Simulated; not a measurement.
## WS2: energy against strain

WS2 (2H layered, P6_3/mmc, 17.434 Å³/atom at rest, c along z) under a strain ε along a direction in the basal plane (axis x), the other axes held. PBE-D3(BJ) in a plane-wave DFT program (PAW, default set), 420 eV, 12×12×3 Γ-centred mesh, Fermi-Dirac smearing 0.05 eV; ions are relaxed within the symmetry of each cell.

Here s stands for strain and y for E less E0.

```
strain (%)  E less E0 (meV/atom)
----------  --------------------
-1.20                       2.04
-0.60                       0.50
0.00                        0.00
0.60                        0.49
1.20                        1.92
3.00                           ?
```

Fit y of the 5 rows that show it with a parabola. Least squares gives y = 0.000 - 0.0417·s + 1.3750·s². Residuals (row less fit): 0.010, -0.020, 0.000, 0.020, -0.010; standard error 0.022 (degrees of freedom: 2). Twice the quadratic coefficient over the volume, 2 × 1.3750 meV × 10⁴ × 0.1602 / 17.434 Å³, is the elastic constant C11 = 253 ± 3 GPa.

Q: Estimate the missing y (s = 3.00); what did the run itself give?

A: y = 0.000 - 0.0417 × 3.0 + 1.3750 × 3.0² = 12.250 meV/atom. The calculation gives 11.45 meV/atom, 0.800 meV/atom below the prediction (7.0 % of the range of y in the table). The row lies outside the fitted rows, so this is an extrapolation. From the scatter of the fitted rows alone, a prediction at this place has a standard error of 0.144 meV/atom, so the miss is 5.6 times that.

One order more, fitted to all 11 runs of the series, follows each within 0.01, so the miss is the next term of a smooth law. Rows are the converged runs of the series near zero and its far end; series whose fitted rows scatter by over a few per cent of the range, as at a crossing or softening among them, aren't shown in this form. Most that stay on the fit to the last digits aren't either.
